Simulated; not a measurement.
GaP under load (space group F-43m), PBEsol with spin-orbit coupling, rigid bands run with an electronic-structure code. Condition of this run: hydrostatic pressure 2 GPa (the target of the relaxation). Band gap 1.38 eV, N_c = 4.00e19 cm⁻³ and N_v = 2.13e19 cm⁻³ at 300 K, conductivity masses of 0.345 mₑ (electrons) and 0.468 mₑ (holes). Take k_BT = 0.02585 eV.

Task: A film of it is 2 nm thick. Estimate the confinement energies in an infinite well.

Result: ħ²π²/(2m t²) = 0.376 eV·nm²/(m/mₑ × t²) gives 272 meV for electrons and 201 meV for holes, so the gap would widen to about 1.85 eV. Finite barriers and nonparabolic bands lower this, and with several valleys or bands the heaviest mass along the normal sets the lowest level, not this average.

Task: Find the intrinsic carrier density and the intrinsic Fermi level.

Result: n_i = √(N_c N_v) exp(−E_g/2k_BT) = 2.92e19 × exp(−26.69) = 7.5e7 cm⁻³. The level lies (k_BT/2) ln(N_v/N_c) = -8 meV from mid-gap (positive towards the conduction band). Each 0.1 eV added to the gap lowers n_i by a factor of 6.9.

Task: What thermal injection velocity √(2k_BT/πm) limits a ballistic channel?

Result: 9.16e6 cm/s for electrons and 7.86e6 cm/s for holes, a ratio of √(m_h/m_e) = 1.16, for dilute carriers.

Rigid bands with the computed gap; masses take one relaxation time for all states.
